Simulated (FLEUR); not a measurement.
Input and output of a self-consistent single point for Al₃Sc (P1, 4 atoms in the cell) (FLEUR).

Method of the run: PBE, all-electron FLAPW (FLEUR), scalar-relativistic valence in FLEUR.

The change in words: atoms moved at random. Reference geometry:
```
Al3Sc
1.0
    4.02579     0.00000     0.00000
    0.00000     4.02579     0.00000
    0.00000     0.00000     4.02579
Sc Al
1 3
Direct
  0.00000   0.00000   0.00000
  0.00000   0.50000   0.50000
  0.50000   0.00000   0.50000
  0.50000   0.50000   0.00000
```

Reference input (self-consistent single point, DFT, PBE, all-electron FLAPW (FLEUR), scalar-relativistic valence): Kmax = 4.1 1/bohr; GmaxXC = 16.4 1/bohr; xcFunctional = pbe; jspins = 1; l_soc = F; mode = hist; fermiSmearingEnergy = 0.00499791 Htr; mesh (inpgen div1-3) = 7 7 7; inpgen gamma flag = false; Gmax = 16.4 1/bohr; numbands = 0; maxIterBroyd = 25. This run's input differs from it in these lines:

```diff
@@ -10,6 +10,6 @@
 4
-21 0.0000000000 0.0000000000 0.0000000000
-13 0.0000000000 0.5000000000 0.5000000000
-13 0.5000000000 0.0000000000 0.5000000000
-13 0.5000000000 0.5000000000 0.0000000000
+21 -0.0065660000 -0.0026770000 0.0060080000
+13 0.0025230000 0.4982570000 0.5001570000
+13 0.5022170000 -0.0060050000 0.4894740000
+13 0.5018250000 0.5104250000 0.0043600000
 
@@ -79,3 +79,3 @@
       <atomGroup species="Scandium (Sc)">
-         <relPos label="                   1">.0000000000 .0000000000 .0000000000</relPos>
+         <relPos label="                   1">-.0065660000 -.0026770000 .0060080000</relPos>
          <force calculate="T" relaxXYZ="TTT"/>
@@ -83,5 +83,11 @@
       <atomGroup species="Aluminum (Al)">
-         <relPos label="                   2">.0000000000 1.000/2.000 1.000/2.000</relPos>
-         <relPos label="                   3">1.000/2.000 .0000000000 1.000/2.000</relPos>
-         <relPos label="                   4">1.000/2.000 1.000/2.000 .0000000000</relPos>
+         <relPos label="                   2">.0025230000 .4982570000 -.4998430000</relPos>
+         <force calculate="T" relaxXYZ="TTT"/>
+      </atomGroup>
+      <atomGroup species="Aluminum (Al)">
+         <relPos label="                   3">-.4977830000 -.0060050000 .4894740000</relPos>
+         <force calculate="T" relaxXYZ="TTT"/>
+      </atomGroup>
+      <atomGroup species="Aluminum (Al)">
+         <relPos label="                   4">-.4981750000 -.4895750000 .0043600000</relPos>
          <force calculate="T" relaxXYZ="TTT"/>
```

Output, abridged:

```
 Iteration:     1   Distance:       4.31045230 me/bohr^3
 Iteration:     2   Distance:       4.00991956 me/bohr^3
 Iteration:     3   Distance:       2.39346812 me/bohr^3
 Iteration:     4   Distance:       1.07090306 me/bohr^3
 Iteration:     5   Distance:       1.12026645 me/bohr^3
   [... 8 lines left out ...]
 Iteration:    14   Distance:       0.00002875 me/bohr^3
 Iteration:    15   Distance:       0.00001639 me/bohr^3
 Iteration:    16   Distance:       0.00001491 me/bohr^3
 Iteration:    17   Distance:       0.00000413 me/bohr^3
 Reset of history
 Run finished successfully
 Stop message:
   Structural relaxation: new displacements generated

[file out, last iteration]
             iter=     18
[...]
          total density-effective poten   -2.3319606874E+03
          total charge density-energy d   -9.5151431180E+01
 Updated energy parameters for spin:           1
[...]
 fermi energy and band-weighting factors:

[...]
FERMIE:
          first approx. to ef    (T=0)  :   0.315367 htr   (energy of the highest occ. eigenvalue)
          number of occ. states  (T=0)  :       1720
          first approx. to seigv (T=0)  :  -4.971488 htr
          sum of weights of occ. states :  10.000000
          sum of semicore charge        :   0.000000 e
FERHIS:  Fermi-Energy by histogram:
          bandgap                     :   0.000014 htr
   [... lines left out ...]
          charge neutrality (T=0)     :   0.000000    (zero if the highest occ. eigenvalue is "entirely" occupied)
     EF_NEWTON:  Adjust Fermi-Energy by Newton-Method.
 Direct bandgap for spin            1 :    3.7154096879913556E-002  Htr
 ---->    free energy=                     -1492.7590513460 htr
   [... lines left out ...]
 TOTAL FORCE FOR ATOM TYPE=  2  X=  0.019   Y=  3.791   Z= -3.803
                       FX_TOT=-0.000858 FY_TOT=-0.001036 FZ_TOT= 0.002993
 TOTAL FORCE FOR ATOM TYPE=  3  X= -3.787   Y= -0.046   Z=  3.724
                       FX_TOT=-0.003487 FY_TOT= 0.004067 FZ_TOT= 0.009476
 TOTAL FORCE FOR ATOM TYPE=  4  X= -3.790   Y= -3.725   Z=  0.033
                       FX_TOT=-0.003235 FY_TOT=-0.008390 FZ_TOT=-0.003417
```

The run converged in 17 iterations. FLEUR gives forces in its relaxation mode, with a further iteration, so its stop message speaks of a relaxation. Against the reference run the free energy rises by 9.2 meV/atom and the largest force goes from 0.000 to 0.662 eV/Å.

The starting cell has typed, rounded lattice constants, without a prior relaxation at this level. Its lattice was rescaled by a random factor within 2.5 % of one. For this run, on top of that: atoms moved at random. Values depend on the basis (sphere radii, cutoffs, local orbitals), which need not be converged. The log's line on a gap gives a spacing of levels on this mesh, which the program prints for metals too.

Cost on one core of a shared machine: roughly 30 min.
